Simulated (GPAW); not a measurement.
# Quick settings and what they miss: SiC (P6_3mc, 4 atoms in the cell)

Self-consistent single point.

```
SiC
1.0
    3.13621     0.00000     0.00000
   -1.56811     2.71604     0.00000
    0.00000     0.00000     5.14817
Si C
2 2
Direct
  0.33333   0.66667   0.49960
  0.66667   0.33333   0.99960
  0.33333   0.66667   0.87540
  0.66667   0.33333   0.37540
```

Level of theory: PBE, GPAW PAW datasets PBE (gpaw-data 1.0.1) (plane waves; GPAW 25.7.0).

Base settings: mode = pw; ecut = 900 eV; xc = PBE; kpts = 12 12 7; mesh shift (steps) = 0 0 0; occupations.name = fixed-uniform; nbands = -6; convergence.density = 1e-05 e/electron; convergence.bands = -4; symmetry.symmorphic = false; symmetry.tolerance = 0.0005; maxiter = 120.

Tight run (finer mesh or higher cutoff; not a proven limit): ecut: 900 eV → 1260 eV; kpts: 12 12 7 → 17 17 10; convergence.density: 1e-05 e/electron → 4e-07 e/electron; convergence.energy: default → 6e-11 eV/electron; convergence.eigenstates: default → 6e-15. It gave top of the valence band (on the code's own zero) 7.74 eV; gap on the k-point mesh 2.42 eV; pressure -7.24 GPa; largest force (vector length) 0.004 eV/Å.

Quick runs, as changes from the base:
- A: the base itself
- B: ecut: 900 eV → 450 eV; kpts: 12 12 7 → 2 2 2; kpts_shift: 0 0 0 → 0.5 0.5 0.5; occupations.name: fixed-uniform → fermi-dirac; convergence.density: 1e-05 e/electron → 0.0004 e/electron; occupations.width: default → 0.2 eV; convergence.energy: default → 6e-05 eV/electron; convergence.eigenstates: default → 6e-09
- C: ecut: 900 eV → 540 eV; kpts: 12 12 7 → 3 3 3; kpts_shift: 0 0 0 → 0.5 0.5 0.5; occupations.name: fixed-uniform → fermi-dirac; occupations.width: default → 0.136 eV
- D: ecut: 900 eV → 540 eV; xc: PBE → LDA; kpts: 12 12 7 → 6 6 6; occupations.name: fixed-uniform → methfessel-paxton; occupations.width: default → 0.5 eV; occupations.order: default → 0; potentials: GPAW PAW datasets LDA (gpaw-data 1.0.1) [LDA (Perdew-Wang 92)]
- E: ecut: 900 eV → 450 eV; kpts: 12 12 7 → 8 8 8; convergence.density: 1e-05 e/electron → 0.0004 e/electron; convergence.energy: default → 6e-05 eV/electron; convergence.eigenstates: default → 6e-09
- F: ecut: 900 eV → 540 eV; kpts: 12 12 7 → 1 1 1; occupations.name: fixed-uniform → methfessel-paxton; occupations.width: default → 0.136 eV; occupations.order: default → 1

Energies are extrapolated to zero smearing width, which holds to low order in the width alone.

Dashes: gap of B, F, left out as unsure on this mesh or at this smearing; energy of D, another energy zero.

Gaps are read on each run's own mesh, which may miss the band edges.

† marks runs with another functional, U, potentials or spin treatment: their distance from the tight run is not a convergence error alone.

The count of work is k-points × plane waves × bands × iterations; it is no time. 

The starting cell comes from a database of computed structures (which also holds hypothetical and non-ambient phases and stackings), without a prior relaxation at this level. Its lattice was rescaled by a random factor within 2.5 % of one.

```
run  energy less tight (meV/atom)  largest miss in a force vector (eV/Å)  gap on the mesh less tight (eV)  count of work / tight
---  ----------------------------  -------------------------------------  -------------------------------  ---------------------
A                             3.4                                  0.000                           -0.053                   0.15
B                          -117.8                                  0.119                                –                0.00096
C                           -29.3                                  0.027                            0.854                 0.0079
D†                              –                                  0.011                           -0.169                  0.029
E                            22.2                                  0.001                            0.180                  0.027
F                          4943.5                                  0.668                                –                0.00045
```

The base run finds a smaller gap than the tight one, whose mesh may miss a band edge.

Among the runs at the tight run's level, the energy misses run from 3.4 to 4943.5 meV/atom.
